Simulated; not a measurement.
Electronic density of states of amorphous Si₂₄O₁₈C₁₂N₁₂H₆, density 2.24 g/cm³, on a 2×2×2 Γ-centred mesh with a Gaussian width of 0.1 eV; energies count from the Fermi level, whose place inside the gap is arbitrary. Cell and mesh are small, so fine structure isn't converged. Calculation: PBE, scalar-relativistic without spin-orbit coupling (plane waves to 420 eV, PAW). Sampling: a 2×2×2 Γ-centred mesh; Fermi-Dirac width 0.01 eV; collinear spin, started from moments on atoms (at the end a net moment of 0.0 μB, with unpaired spins of both signs, a broken-symmetry state; no other order was tried). In the spin-polarised cell the level spacing at the Fermi energy can part levels of unlike spin.

The cell was made by melting and quenching with the CHGNet potential and then relaxed with DFT. O and N atoms were pushed apart under 1.9 Å during the dynamics, to hinder bonds among them. The hot cell started wider than the set density and was brought back towards it in steps. It is the lowest in DFT energy of 2 quenches. It is a model cell: composition and starting density were chosen by hand, and all elements were melted together. No dispersion term was used. Its density started from a set value of 2.25 and ended at 2.24 g/cm³. The simulated quench (nominally 710 K/ps over its main leg) is rapid and tends to freeze in more defects than a deposited or slowly cooled glass has. One small periodic cell is one sample of the glass; other quenches scatter about these values. Volume and shape were free in the relaxation. Stress components on the final sampling reach 0.7 GPa. On a 2×2×2 Γ-centred mesh force components of up to 0.22 eV/Å stay, since the relaxation ran on the zone centre alone. Cycles of charging lowered its energy after that relaxation.

(E - EF (eV), states/(eV atom)): (-12.00, 0.09); (-11.90, 0.15); (-11.80, 0.18); (-11.70, 0.24); (-11.60, 0.23); (-11.50, 0.15); (-11.40, 0.16); (-11.30, 0.17); (-11.20, 0.20); (-11.10, 0.23); (-11.00, 0.23); (-10.90, 0.16); (-10.80, 0.14); (-10.70, 0.24); (-10.60, 0.24); (-10.50, 0.19); (-10.40, 0.17); (-10.30, 0.14); (-10.20, 0.18); (-10.10, 0.23); (-10.00, 0.21); (-9.90, 0.22); (-9.80, 0.26); (-9.70, 0.26); (-9.60, 0.22); (-9.50, 0.21); (-9.40, 0.23); (-9.30, 0.20); (-9.20, 0.23); (-9.10, 0.27); (-9.00, 0.30); (-8.90, 0.32); (-8.80, 0.32); (-8.70, 0.30); (-8.60, 0.31); (-8.50, 0.31); (-8.40, 0.29); (-8.30, 0.35); (-8.20, 0.35); (-8.10, 0.34); (-8.00, 0.34); (-7.90, 0.34); (-7.80, 0.37); (-7.70, 0.39); (-7.60, 0.42); (-7.50, 0.41); (-7.40, 0.39); (-7.30, 0.33); (-7.20, 0.36); (-7.10, 0.40); (-7.00, 0.41); (-6.90, 0.39); (-6.80, 0.38); (-6.70, 0.36); (-6.60, 0.41); (-6.50, 0.42); (-6.40, 0.38); (-6.30, 0.37); (-6.20, 0.39); (-6.10, 0.38); (-6.00, 0.35); (-5.90, 0.45); (-5.80, 0.54); (-5.70, 0.55); (-5.60, 0.53); (-5.50, 0.60); (-5.40, 0.62); (-5.30, 0.55); (-5.20, 0.45); (-5.10, 0.42); (-5.00, 0.50); (-4.90, 0.56); (-4.80, 0.44); (-4.70, 0.44); (-4.60, 0.51); (-4.50, 0.54); (-4.40, 0.58); (-4.30, 0.54); (-4.20, 0.42); (-4.10, 0.39); (-4.00, 0.40); (-3.90, 0.40); (-3.80, 0.34); (-3.70, 0.28); (-3.60, 0.26); (-3.50, 0.22); (-3.40, 0.21); (-3.30, 0.28); (-3.20, 0.34); (-3.10, 0.28); (-3.00, 0.22); (-2.90, 0.20); (-2.80, 0.17); (-2.70, 0.15); (-2.60, 0.21); (-2.50, 0.21); (-2.40, 0.17); (-2.30, 0.18); (-2.20, 0.16); (-2.10, 0.14); (-2.00, 0.14); (-1.90, 0.18); (-1.80, 0.22); (-1.70, 0.21); (-1.60, 0.18); (-1.50, 0.14); (-1.40, 0.04); (-1.30, 0.00); (-1.20, 0.00); (-1.10, 0.00); (-1.00, 0.00); (-0.90, 0.06); (-0.80, 0.21); (-0.70, 0.23); (-0.60, 0.12); (-0.50, 0.06); (-0.40, 0.02); (-0.30, 0.06); (-0.20, 0.05); (-0.10, 0.01); (0.00, 0.00); (0.10, 0.01); (0.20, 0.04); (0.30, 0.11); (0.40, 0.13); (0.50, 0.15); (0.60, 0.12); (0.70, 0.12); (0.80, 0.19); (0.90, 0.15); (1.00, 0.08); (1.10, 0.04); (1.20, 0.10); (1.30, 0.12); (1.40, 0.04); (1.50, 0.02); (1.60, 0.09); (1.70, 0.12); (1.80, 0.14); (1.90, 0.21); (2.00, 0.24); (2.10, 0.24); (2.20, 0.21); (2.30, 0.20); (2.40, 0.21); (2.50, 0.25); (2.60, 0.25); (2.70, 0.25); (2.80, 0.22); (2.90, 0.21); (3.00, 0.25); (3.10, 0.29); (3.20, 0.31); (3.30, 0.30); (3.40, 0.28); (3.50, 0.29); (3.60, 0.34); (3.70, 0.33); (3.80, 0.28)

The level spacing at the Fermi energy on this mesh is 0.46 eV; the broadening fills part of it in the curve.
